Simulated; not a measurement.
Start of a relaxation of (In,Rh)2O3 alloy cell In5Rh7O18 (corundum start), prepared with a machine-learned potential:

```xyz
30
Lattice="5.3910 0.0000 0.0000 -2.6955 4.6688 0.0000 0.0000 0.0000 14.1456" Properties=species:S:1:pos:R:3 pbc="T T T"
Rh     2.6955     4.6688    11.9461
In     2.6955     1.5562     2.7805
Rh     0.0000     3.1125     7.2738
Rh     2.6955     4.6688     5.0793
In     2.6955     1.5562     9.7558
Rh     0.0000     3.1125     0.1229
In     2.6955     4.6688     1.9554
Rh     2.6955     1.5563     6.9698
Rh     0.0000     3.1125    11.4431
Rh     2.6955     4.6688     9.0862
In     2.6955     1.5563    13.7515
In     0.0000     3.1125     4.5348
O     -1.7106     3.1158     6.0656
O      3.8371    -0.0719    10.5400
O      1.0667     1.6548     1.1668
O      0.8582     4.5923     6.0656
O      0.7147     1.3817    10.5400
O      3.5952     2.9176     1.1668
O      4.3925     1.5669     8.1803
O      1.5629     3.1724    12.8572
O     -1.1400     4.6780     3.6850
O      1.8378     3.0205     8.1803
O     -0.8333     4.4360    12.8572
O      4.6053     1.3424     3.6850
O      1.8562     0.0813     8.1803
O     -0.7295     1.7291    12.8572
O      1.9258     3.3171     3.6850
O      0.8524     1.6294     6.0656
O      3.5348     3.3590    10.5400
O      3.4246     0.0964     1.1668
```

All values below come from PBE (plane waves to 420 eV, PAW). Spin–orbit coupling is left out. Its k-point mesh 5×5×2, Fermi–Dirac width 0.01 eV.

Held fixed: nothing of the cell; free forces relaxed under 0.03 eV/Å.

Q: What does it relax into, and how much energy is released?

A: The energy falls by 0.291 eV, and the end has space group P3, which the start had and the run cannot lower.

```xyz
30
Lattice="5.3650 0.0000 0.0000 -2.6825 4.6462 0.0000 0.0000 0.0000 14.2233" Properties=species:S:1:pos:R:3 pbc="T T T"
Rh     2.6825     4.6462    11.9834
In     2.6825     1.5487     2.7920
Rh     0.0000     3.0975     7.3178
Rh     2.6825     4.6462     5.0937
In     2.6825     1.5487     9.8248
Rh     0.0000     3.0975     0.1088
In     2.6825     4.6462     1.9752
Rh     2.6825     1.5487     6.9901
Rh     0.0000     3.0975    11.5770
Rh     2.6825     4.6462     9.1612
In     2.6825     1.5487    13.8743
In     0.0000     3.0975     4.5015
O     -1.6595     3.0790     6.0344
O      3.8076    -0.0634    10.6514
O      1.0506     1.6747     1.1633
O      0.8137     4.5439     6.0344
O      0.7237     1.3804    10.6514
O      3.6075     2.8990     1.1633
O      4.3271     1.5693     8.2721
O      1.5708     3.1353    12.9306
O     -1.1555     4.6563     3.6648
O      1.8423     2.9627     8.2721
O     -0.8182     4.4389    12.9306
O      4.5928     1.3174     3.6648
O      1.8780     0.1141     8.2721
O     -0.7526     1.7182    12.9306
O      1.9277     3.3187     3.6648
O      0.8458     1.6696     6.0344
O      3.5161     3.3292    10.6514
O      3.3894     0.0725     1.1633
```
